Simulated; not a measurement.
Starting structure for a constructed model of the (110) surface of bcc Ta, a cell of two sites (a+b, b-a) layer of I, one a cell, on the site that continues the host's stacking (bottom of the slab: a bare face, its two planes held).

```yaml
crystal:
  lattice:
    - [1.91624, 2.70998, 0.00000]
    - [-3.83249, 2.70998, 0.00000]
    - [0.00000, 0.00000, 30.50000]
  atoms:
    - { symbol: Ta, position: [0.50000, 0.00000, 0.26259] }
    - { symbol: Ta, position: [0.00000, 0.50000, 0.26259] }
    - { symbol: Ta, position: [0.00000, 0.00000, 0.33953] }
    - { symbol: Ta, position: [0.50000, 0.50000, 0.33953] }
    - { symbol: Ta, position: [0.50000, 0.00000, 0.41648] }
    - { symbol: Ta, position: [0.00000, 0.50000, 0.41648] }
    - { symbol: Ta, position: [0.00000, 0.00000, 0.49343] }
    - { symbol: Ta, position: [0.50000, 0.50000, 0.49343] }
    - { symbol: Ta, position: [0.50000, 0.00000, 0.57038] }
    - { symbol: Ta, position: [0.00000, 0.50000, 0.57038] }
    - { symbol: Ta, position: [0.00000, 0.00000, 0.64732] }
    - { symbol: Ta, position: [0.50000, 0.50000, 0.64732] }
    - { symbol: I, position: [0.50000, 0.00000, 0.73741] }
```

Computed with PBE (plane waves to 420 eV, PAW).

Set-up: 13 atoms, 14.5 Å thick at the start; mesh 11x8x1; 0.1 eV smearing; dipole correction on; 4 atoms held, the rest relaxed; held to the start's symmetry, so lower structures may exist; no spin, no spin-orbit, no U. Held atoms (counted from 1): 1, 2, 3, 4.

Q: Which atoms move most when this structure relaxes, how far, and what energy is gained?

A: the energy falls by 0.53 eV. It is one candidate, not shown to be the stable structure of the face. Moves over a fifth of the largest (Å, atoms counted from 1):

| atom | Δx | Δy | Δz |
|---|---|---|---|
| I13 | 0.00 | 0.00 | -0.54 |

Path of the relaxation:

```json
[
 {"step": "1", "E − E_final (eV)": "0.534", "largest force component (eV/Å)": "1.650"},
 {"step": "2", "E − E_final (eV)": "0.174", "largest force component (eV/Å)": "1.128"},
 {"step": "3", "E − E_final (eV)": "0.050", "largest force component (eV/Å)": "0.666"},
 {"step": "4", "E − E_final (eV)": "0.010", "largest force component (eV/Å)": "0.243"},
 {"step": "5", "E − E_final (eV)": "0.000", "largest force component (eV/Å)": "0.051"},
 {"step": "6", "E − E_final (eV)": "0.000", "largest force component (eV/Å)": "0.049"},
 {"step": "7", "E − E_final (eV)": "0.000", "largest force component (eV/Å)": "0.002"}
]
```
